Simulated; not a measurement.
A geometry from early in the relaxation of a constructed model of the (000-1) surface of 4H silicon carbide, C-terminated, 2x2 Si adatom at H3 (bottom of the slab: 4 H on 4 bottom sites).

Host crystal: 4H silicon carbide, with a band gap (PBE, scalar-relativistic without spin-orbit coupling).

```
CELL_PARAMETERS angstrom
      6.18818     0.00000     0.00000
     -3.09409     5.35912     0.00000
      0.00000     0.00000    27.00000
ATOMIC_POSITIONS crystal
  Si 0.33333 0.16667 0.35854
  Si 0.83333 0.16667 0.35854
  Si 0.33333 0.66667 0.35854
  Si 0.83333 0.66667 0.35854
  C  0.00000 0.00000 0.38202
  C  0.50000 0.00000 0.38202
  C  0.00000 0.50000 0.38202
  C  0.50000 0.50000 0.38202
  Si 0.00000 0.00000 0.45235
  Si 0.50000 0.00000 0.45235
  Si 0.00000 0.50000 0.45235
  Si 0.50000 0.50000 0.45235
  C  0.16667 0.33333 0.47557
  C  0.66667 0.33333 0.47557
  C  0.16667 0.83333 0.47557
  C  0.66667 0.83333 0.47557
  Si 0.16667 0.33333 0.54612
  Si 0.66667 0.33333 0.54612
  Si 0.16667 0.83333 0.54612
  Si 0.66667 0.83333 0.54612
  C  0.00000 0.00000 0.56960
  C  0.50000 0.00000 0.56960
  C  0.00000 0.50000 0.56960
  C  0.50000 0.50000 0.56960
  Si 0.00000 0.00000 0.63993
  Si 0.50000 0.00000 0.63993
  Si 0.00000 0.50000 0.63993
  Si 0.50000 0.50000 0.63993
  C  0.33333 0.16667 0.66315
  C  0.83333 0.16667 0.66315
  C  0.33333 0.66667 0.66315
  C  0.83333 0.66667 0.66315
  H  0.33333 0.16667 0.30372
  H  0.83333 0.16667 0.30372
  H  0.33333 0.66667 0.30372
  H  0.83333 0.66667 0.30372
  Si 0.16667 0.33333 0.69628
```

Set-up: 37 atoms, 10.6 Å thick at the start with caps and adatoms (thin: gaps and levels are the slab's own); mesh 5x5x1; 0.025 eV smearing; dipole correction on; one frame; held to the start's symmetry, so lower structures may exist; no spin, no spin-orbit, no U.

Problem. Which of the free atoms feel forces over three tenths of the largest with PBE, and what are they? Held atoms (counted from 1): 1, 2, 3, 4, 5, 6, 7, 8.

Solution. 

| atom | Fx (eV/Å) | Fy | Fz |
|---|---|---|---|
| Si25 | 0.00 | -4.09 | -0.85 |
| Si27 | -3.54 | 2.04 | -0.85 |
| Si28 | 3.54 | 2.04 | -0.85 |
| C29 | -2.10 | 1.21 | 0.18 |
| C30 | 2.10 | 1.21 | 0.18 |
| C31 | 0.00 | -2.42 | 0.18 |
| Si26 | 0.00 | 0.00 | 2.00 |
| Si37 | 0.00 | 0.00 | 1.86 |
| C32 | 0.00 | 0.00 | -1.27 |
